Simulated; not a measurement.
Input:

```yaml
crystal:
  lattice:
    - [0.00000, 2.20159, 2.13554]
    - [2.20159, 0.00000, 2.13554]
    - [2.20159, 2.20159, 0.00000]
  atoms:
    - { symbol: Al, position: [0.00000, 0.00000, 0.00000] }
    - { symbol: N, position: [0.25000, 0.25000, 0.25000] }
```

No spin polarisation.

Calculations: DFT with PBE, PAW potentials and a 420 eV plane-wave cutoff, no SOC. Γ-centred 13×13×13 mesh, Fermi–Dirac width 0.05 eV.

Question: What is the computed pressure (mean of the normal stresses, compression positive)?

Answer: 6.15 GPa.

Question: What is the computed valence-band top at Γ (three highest levels, from the VBM)?

Answer: 0.00, -0.12, -0.12 eV.

Question: What band gap does the calculation give?

Answer: 3.16 eV.

The cells carry an imposed strain or load. Stability against distortions was not tested. The cell was made from AlN in the zinc blende structure (space group F-43m, No. 216) by this change: uniaxial strain ε_zz = −3.00 %. This is not the structure that AlN has at room temperature and ambient pressure.
